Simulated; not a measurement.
# LaAlO3, response to strain

Take LaAlO3 (space group R-3c, No. 167; a = 5.3670 Å, c = 13.1080 Å (hexagonal axes)) as the base. Axes: x lies along a and z along c of the hexagonal cell.

Strains are applied to the cell and any free atomic positions relax; under biaxial strain the out-of-plane vector relaxes too; under stress the whole cell relaxes.

Calculations: r2SCAN, no spin-orbit coupling, earlier PAW set.

Notes on the quantities. pressure: mean of the normal stresses, compression positive; energy relative to the base: free energy F.

```json
[
 {"change": "base", "gap character": "indirect, F → Γ", "pressure": "0.00 GPa", "shortest interatomic distance": "1.902 Å", "band gap": "4.38 eV", "energy relative to the base": "0 meV/atom"},
 {"change": "biaxial strain −4.84 %, plane normal [001], relaxed out of plane", "gap character": "direct at Γ", "pressure": "18.50 GPa", "shortest interatomic distance": "1.851 Å", "band gap": "3.87 eV", "energy relative to the base": "+82 meV/atom"},
 {"change": "isotropic strain −2.66 %", "gap character": "direct at Γ", "pressure": "?", "shortest interatomic distance": "1.846 Å", "band gap": "?", "energy relative to the base": "?"},
 {"change": "isotropic strain +4.02 %", "gap character": "indirect, F → Γ", "pressure": "-18.40 GPa", "shortest interatomic distance": "1.989 Å", "band gap": "4.49 eV", "energy relative to the base": "+87 meV/atom"},
 {"change": "uniaxial strain ε_xx = +2.24 %", "gap character": "direct at Γ", "pressure": "-4.17 GPa", "shortest interatomic distance": "1.910 Å", "band gap": "4.21 eV", "energy relative to the base": "+6.1 meV/atom"},
 {"change": "tensor shear ε_xz = +2.54 %", "gap character": "indirect, T → Γ", "pressure": "0.49 GPa", "shortest interatomic distance": "1.865 Å", "band gap": "3.87 eV", "energy relative to the base": "+9.4 meV/atom"},
 {"change": "uniaxial stress, 5 GPa compression along z", "gap character": "direct at Γ", "pressure": "–", "shortest interatomic distance": "1.898 Å", "band gap": "4.39 eV", "energy relative to the base": "+2.1 meV/atom"},
 {"change": "tensor shear ε_xz = −1.39 %", "gap character": "indirect, T → Γ", "pressure": "0.14 GPa", "shortest interatomic distance": "1.883 Å", "band gap": "4.02 eV", "energy relative to the base": "+2.6 meV/atom"}
]
```

Q: Complete the table.

A: 
- isotropic strain −2.66 %, pressure: 19.28 GPa
- isotropic strain −2.66 %, band gap: 4.23 eV
- isotropic strain −2.66 %, energy relative to the base: +47 meV/atom

Stability under load was not tested beyond the relaxation. Labels are those of the standard path for the cell's own space group.
